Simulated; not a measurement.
A working input for a (001) slab of Tb (cut from a parent of space group no. 194; 4 atoms in the cell) (DFT, PBE, plane waves, PAW files):

Input:
```yaml
crystal:
  lattice:
    - [3.699289, 0.000000, 0.000000]
    - [-1.849645, 3.203678, 0.000000]
    - [0.000000, 0.000000, 24.402100]
  atoms:
    - { symbol: Tb, position: [0.333333, 0.666667, 0.327841], spin: 6.0 }
    - { symbol: Tb, position: [0.666667, 0.333333, 0.442614], spin: 6.0 }
    - { symbol: Tb, position: [0.333333, 0.666667, 0.557386], spin: 6.0 }
    - { symbol: Tb, position: [0.666667, 0.333333, 0.672159], spin: 6.0 }
basis:
  ecutwfc: 30.9 Ry
kpoints:
  mp_grid:
    grid: [8, 8, 1]
hamiltonian:
  xc: pbe
  pseudopotentials:
    paw: { folder: ./paw }
    kind: paw
magnetization:
  spin_polarized: true
scf:
  occupations:
    method: fermi_dirac
    width: 0.0073 Ry
output:
  forces: true
  eigenvalues: true
  stress: true
```

The run converged in 24 iterations: free energy E − TS (on the zero of these files) -39776.3874 eV; Fermi level (on the code's own zero) 3.87 eV; pressure averaged over the cell with its vacuum -0.37 GPa; largest force (vector length) 0.141 eV/Å; size of the cell's spin moment 24.89 μB. Each of these slips is then made, one at a time:

(1)
```diff
-    kind: paw
+    kind: paw_fr
+  spin_orbit: true
```

(2)
```diff
-    - [0.000000, 0.000000, 24.402100]
+    - [0.000000, 0.000000, 10.902082]
-    - { symbol: Tb, position: [0.333333, 0.666667, 0.327841], spin: 6.0 }
-    - { symbol: Tb, position: [0.666667, 0.333333, 0.442614], spin: 6.0 }
-    - { symbol: Tb, position: [0.333333, 0.666667, 0.557386], spin: 6.0 }
-    - { symbol: Tb, position: [0.666667, 0.333333, 0.672159], spin: 6.0 }
+    - { symbol: Tb, position: [0.333333, 0.666667, 0.114657], spin: 6.0 }
+    - { symbol: Tb, position: [0.666667, 0.333333, 0.371553], spin: 6.0 }
+    - { symbol: Tb, position: [0.333333, 0.666667, 0.628447], spin: 6.0 }
+    - { symbol: Tb, position: [0.666667, 0.333333, 0.885343], spin: 6.0 }
```

(3)
```diff
-    method: fermi_dirac
+    method: marzari
```

**Question.** Predict the outcome of each change.

**Answer.** 
(1) Spin-orbit coupling without the non-collinear switch. The program stopped before any SCF iteration, with the message: Error: inconsistent input (magnetization.spin_orbit, magnetization.noncollinear): true requires noncollinear: true — spin–orbit coupling acts on 2-spinor wavefunctions; set both flags.

(2) Too little vacuum between periodic images. The run converged in 22 iterations without an error; against the sound input the free energy falls by 278 meV/atom, the largest force goes from 0.141 to 0.707 eV/Å and the size of the net moment goes from 6.22 to 5.79 μB/atom.

(3) A value that the program does not know. The program stopped before any SCF iteration.
```
Error: YAML parse error: error: line 25 column 13: unknown occupation method `marzari` (expected fermi_dirac | gaussian | methfessel_paxton | cold | fixed | tetrahedron | tetrahedron_uncorrected | explicit)
  --> <input>:25:13
   |
23 | scf:
24 |   occupations:
25 |     method: marzari
   |             ^ unknown occupation method `marzari` (expecte [...]
```

The starting cell comes from a database of computed structures (which also holds hypothetical and non-ambient phases and stackings), without a prior relaxation at this level. The slab is cut from that crystal, and its faces are unrelaxed. Its lattice was rescaled in the plane by a random factor within 2.5 % of one. The magnetic order is the one reached from the typed start; others were not searched systematically. With U or open f shells several self-consistent states can exist. The f electrons are in the valence without U or exact exchange, which can misplace them near the Fermi level. Spin-orbit terms, which matter for f shells, are left out.

Left out of this page: 4 runs of the series with a known weakness of the program.
